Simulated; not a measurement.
Take BN in the wurtzite structure (space group P6_3mc, No. 186; a = 2.5440 Å, c = 4.2077 Å) as the base. Axes: x lies along a and z along c of the hexagonal cell.

All numbers come from r2SCAN, no spin-orbit coupling.

Free-standing slabs (4 atom(s) a layer) normal to the y axis with 15 Å of vacuum; in-plane cell held at bulk.

One change was made to it. Results:

The shortest interatomic distance falls by 0.1434 Å, from 1.561 Å to 1.417 Å; the band gap drops by 0.53 eV to 5.22 eV.

Question: Which change produced these results?
A. 1 layer
B. 2 layers
C. 3 layers

Answer: A, 1 layer. On relaxation all three slabs lose the wurtzite structure and flatten into three-coordinated sheets like those of hexagonal BN, strained to the wurtzite cell. The shortest distance is therefore nearly the same in all three, and only the gap tells them apart. For comparison, the band gap in the other runs: 3 layers gives 4.96 eV; 2 layers gives 5.03 eV.

Gaps are Kohn–Sham eigenvalue differences; semilocal functionals usually give less than the measured gap. No phonon test of stability was made.
